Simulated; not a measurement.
This concerns the strain energy of SnO, cell A over cell B. The value is E(A) − E(B), in meV per atom.

A: SnO (P4/nmm), 4 atoms in the cell, strained: lattice held at the given values; metallic (partly filled levels) with PBE, k-point mesh 8×8×6 on the run's own vectors.
```
CELL_PARAMETERS angstrom
      3.80000     0.00000     0.00000
      0.00000     3.80000     0.00000
      0.00000     0.00000     4.78000
ATOMIC_POSITIONS crystal
  Sn 0.00000 0.50000 0.24497
  Sn 0.50000 0.00000 0.75503
  O  0.50000 0.50000 0.00000
  O  0.00000 0.00000 0.00000
```

B: SnO (P4/nmm), 4 atoms in the cell, strained: lattice held at the given values; metallic (partly filled levels) with PBE, k-point mesh 8×8×6 on the run's own vectors.
```yaml
crystal:
  lattice:
    - [3.80000, 0.00000, 0.00000]
    - [0.00000, 3.80000, 0.00000]
    - [0.00000, 0.00000, 4.84000]
  atoms:
    - { symbol: Sn, position: [0.00000, 0.50000, 0.24245] }
    - { symbol: Sn, position: [0.50000, 0.00000, 0.75755] }
    - { symbol: O, position: [0.50000, 0.50000, 0.00000] }
    - { symbol: O, position: [0.00000, 0.00000, 0.00000] }
```

Computed with an electronic-structure code (plane waves, PAW), the program's default PAW set, cutoff 420 eV, 500 eV for r2SCAN. The structures are at rest with PBE+D3(BJ), within the held lattices; other levels are single points on them. HSE06 runs on coarser k-point meshes, mended by the PBE difference between the two meshes. Neutral cells; Fermi-Dirac smearing of at most 0.05 eV in the solids, energies taken to zero width. The lattices are those relaxed with PBE+D3(BJ) or held as stated, so at other levels the solids can be strained, which adds to the spread. A dispersion term (D3(BJ), or D4 for r2SCAN) was computed beside these levels and is taken off wherever the name lacks it. No zero-point or thermal terms. Spin-orbit coupling is left out.

Q: Give the value at the level r2SCAN.

A: 1 meV/atom for A less B, too close to call.

Q: List the value at the remaining levels and say how far they part.

A: 
```tsv
Level	value (meV/atom)	less r2SCAN
PBE	3	2
PBE+D3(BJ)	0	-1
r2SCAN+D4	0	-1
HSE06	2	1
```

The levels span only 3 meV/atom, too little to tell them apart.

The program is a quantum-chemistry and plane-wave code.
